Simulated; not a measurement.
A run: NbN with a change (Nb → Zr); plane-wave PAW DFT at the r2SCAN level (500 eV), no SOC.

Input:

Input:
```yaml
crystal:
  lattice:
    - [0, 2.2930687, 2.2930687]
    - [2.2930687, 0, 2.2930687]
    - [2.2930687, 2.2930687, 0]
  atoms:
    - { symbol: N, position: [0, 0, 0] }
    - { symbol: Zr, position: [0.5, 0.5, 0.5] }
basis: { ecutwfc: 500, ecutrho_ratio: 4, xc_grid: 4, fft_grid_basis: typed }
kpoints: { mp_grid: { grid: [17, 17, 17] } }
hamiltonian:
  xc: r2scan
  dispersion: none
  pseudopotentials: { kind: paw }
scf: { occupations: { method: fermi_dirac, width: 0.05 }, convergence: { dr2_threshold: 0.0000000002 } }
output: { forces: true, stress: true }
checkpoint: { write: state.ck, write_every: 1000 }
```

Output (explanatory and most iteration lines left out):

```
Pseudopotential: N, paw, valence charge 5
Pseudopotential: Zr, paw, valence charge 12
Crystal: 2 atoms, lattice volume = 24.115 Å³
Basis set: ecut = 500 eV, 609 PW (Γ), exchange–correlation on 96×96×96 points (64 copies of the dense FFT grid, shifted against one another)
Bands: 13, of which v1, the nominal top of the filled ones, is band 9 counted from 1 (8 counted from 0)
Symmetry: 48 space group operations
Space group: Fm-3m (ITA 225), of the structure as read, at distance tolerance 2.9e-5 Å
k-points: 165 of 4913
Functional: x = r2scan, c = r2scan; τ floored in thin density (d = 2e-4 eV/Å³)
SCF iter   1: F=—  HF=-4583.653174 eV  |F-HF|=—  |Δ(HF+E_count)|=         —  Δρ=1.21e-2  dr2=4.30e-2  dr2_τ=1.16e-1  ethr=1.77e-3  ⟨swp⟩=5.3  Hψ=10980  notcnv=0
SCF iter   2: F=—  HF=-4583.724374 eV  |F-HF|=—  |Δ(HF+E_count)|=   7.12e-2  Δρ=7.10e-3  dr2=1.14e-2  dr2_τ=6.15e-4  ethr=2.53e-4  ⟨swp⟩=2.0  Hψ=4926  notcnv=0  defer=24
SCF 1 converged in 9 iterations: F = -4583.723316 eV  dr2 = 1.36e-11
SCF converged after 9 iterations
Free energy (F): -4583.723316 eV
Internal energy: -4583.717437 eV  (E = F + TS)
E sigma→0 (E₀):  -4583.720377 eV
Entropy (-TS):   -0.005879 eV (-2.940 meV/atom)
Fermi energy:    17.900515 eV
--- Forces (eV/Å), atoms counted from 1 ---
  atom   1  N     -0.00000000    -0.00000000    -0.00000000
  atom   2  Zr     0.00000000    -0.00000000    -0.00000000
--- Stress (GPa, compression-positive) ---
        0.000048       0.000000      -0.000000
        0.000000       0.000048       0.000000
       -0.000000       0.000000       0.000048
  P = ⅓ Tr σ = 0.0000 GPa (0.000 kbar)
```

Stability against distortions was not tested. All final runs are without spin polarisation. An odd electron count without spin: ZrN. The cell was made from NbN by this change: Nb → Zr.
